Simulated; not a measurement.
```xyz
8
Lattice="3.2181 0.0000 0.0000 -1.6091 2.7870 0.0000 0.0000 0.0000 10.7849" Properties=species:S:1:pos:R:3 pbc="T T T"
Ga     0.0000     1.8580     0.1485
N      0.0000     1.8580     1.9785
Zn     1.6091     0.9290     2.6439
O      1.6091     0.9290     4.7232
Zn     0.0000     1.8580     5.3143
O      0.0000     1.8580     7.4040
Zn     1.6091     0.9290     7.9811
O      1.6091     0.9290    10.1020
```

Method: PBE (plane waves to 420 eV, PAW). Spin–orbit coupling is left out; PBE gaps are too small against experiment. Its k-point mesh 9×9×2, Fermi–Dirac width 0.01 eV.

Task: This cell holds two materials in layers. Name them, and give its gap.

Result: A (0001) superlattice of 1 layers of GaN and 3 of ZnO (both in the wurtzite type), in-plane lattice that of GaN; the cell holds Ga1N1Zn3O3.
The strain of bulk ZnO held on this lattice, in plane and along the normal is -1.87 %, then +1.69 % and the PBE gap of the superlattice over the mesh and listed points off it is closed, bands overlapping by 0.2 eV.
